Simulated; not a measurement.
## A series of runs on the (110) slab of K2S (cut from a parent of space group no. 225; 24 atoms in the cell)

```
CELL_PARAMETERS angstrom
      7.35828     0.00000     0.00000
      0.00000    10.40617     0.00000
      0.00000     0.00000    19.86360
ATOMIC_POSITIONS crystal
  K  0.25000 0.77500 0.30206
  K  0.25000 0.02500 0.43402
  K  0.75000 0.02500 0.43402
  K  0.75000 0.77500 0.30206
  K  0.75000 0.52500 0.43402
  K  0.75000 0.27500 0.30206
  K  0.25000 0.27500 0.30206
  K  0.25000 0.52500 0.43402
  K  0.25000 0.27500 0.56598
  K  0.25000 0.52500 0.69794
  K  0.75000 0.52500 0.69794
  K  0.75000 0.27500 0.56598
  K  0.75000 0.02500 0.69794
  K  0.75000 0.77500 0.56598
  K  0.25000 0.77500 0.56598
  K  0.25000 0.02500 0.69794
  S  0.00000 0.77500 0.43402
  S  0.50000 0.52500 0.30206
  S  0.50000 0.02500 0.30206
  S  0.00000 0.27500 0.43402
  S  0.00000 0.27500 0.69794
  S  0.50000 0.02500 0.56598
  S  0.50000 0.52500 0.56598
  S  0.00000 0.77500 0.69794
```

Base run A: LDA (PW92), PAW files made with PBE, self-consistent single point.

Its settings: basis.ecutwfc = 30.9 Ry; kpoints.mp_grid.grid = 4 3 1; hamiltonian.xc = lda; hamiltonian.pseudopotentials = {kind: paw} (the program's default PAW files); scf.occupations.method = cold; scf.occupations.width = 0.02 Ry.

The starting cell comes from a database of computed structures (which also holds hypothetical and non-ambient phases and stackings), without a prior relaxation at this level. The slab is cut from that crystal, and its faces are unrelaxed. Its lattice was rescaled in the plane by a random factor within 2.5 % of one. Spin polarisation is off, though cut faces can carry moments; a gap of a slab can lie between surface states.

ΔF is the free energy per atom less that of run A. 

Runs:
- B: scf.mixing.preconditioner: default (the program chose Resta) → none; width narrowed by the program to 0.2080 eV
- C: scf.mixing.preconditioner: default (the program chose Resta) → kerker; width narrowed by the program to 0.2080 eV
- D: scf.mixing.preconditioner: default (the program chose Resta) → kerker_dos; width narrowed by the program to 0.2080 eV
- E: scf.mixing.preconditioner: default (the program chose Resta) → resta; scf.mixing.eps_inf: default → 10; width narrowed by the program to 0.2080 eV
- F: scf.mixing.preconditioner: default (the program chose Resta) → ldos; width narrowed by the program to 0.2080 eV
- G: scf.mixing.preconditioner: default (the program chose Resta) → local_kerker; width narrowed by the program to 0.2080 eV
- H: scf.mixing.preconditioner: default (the program chose Resta) → kerker; scf.mixing.q_tf: default → 0.2; width narrowed by the program to 0.2080 eV
- I: scf.mixing.preconditioner: default (the program chose Resta) → kerker; scf.mixing.q_tf: default → 0.5; width narrowed by the program to 0.2080 eV
- J: scf.mixing.preconditioner: default (the program chose Resta) → kerker; scf.mixing.q_tf: default → 1.5; width narrowed by the program to 0.2080 eV

```json
[
 {"run": "A", "ΔF (meV/atom)": "0.00", "largest force (eV/Å)": "0.469", "gap on the mesh (eV)": "1.672", "iterations": "12"},
 {"run": "B", "ΔF (meV/atom)": "0.00", "largest force (eV/Å)": "0.469", "gap on the mesh (eV)": "1.672", "iterations": "13"},
 {"run": "C", "ΔF (meV/atom)": "0.00", "largest force (eV/Å)": "0.469", "gap on the mesh (eV)": "1.672", "iterations": "24"},
 {"run": "D", "ΔF (meV/atom)": "0.00", "largest force (eV/Å)": "0.469", "gap on the mesh (eV)": "1.672", "iterations": "13"},
 {"run": "E", "ΔF (meV/atom)": "0.00", "largest force (eV/Å)": "0.469", "gap on the mesh (eV)": "1.672", "iterations": "13"},
 {"run": "F", "ΔF (meV/atom)": "0.00", "largest force (eV/Å)": "0.469", "gap on the mesh (eV)": "1.672", "iterations": "16"},
 {"run": "G", "ΔF (meV/atom)": "0.00", "largest force (eV/Å)": "0.469", "gap on the mesh (eV)": "1.672", "iterations": "12"},
 {"run": "H", "ΔF (meV/atom)": "0.00", "largest force (eV/Å)": "0.469", "gap on the mesh (eV)": "1.672", "iterations": "13"},
 {"run": "I", "ΔF (meV/atom)": "0.00", "largest force (eV/Å)": "0.469", "gap on the mesh (eV)": "1.672", "iterations": "14"},
 {"run": "J", "ΔF (meV/atom)": "0.00", "largest force (eV/Å)": "0.469", "gap on the mesh (eV)": "1.672", "iterations": "19"}
]
```

Runs B, C, D, E, F, G, H, I, J gave the same state as A (within 1 meV/atom). The fewest iterations to that state were 12 (A, G); the most were 24.

Keys are those of the program.
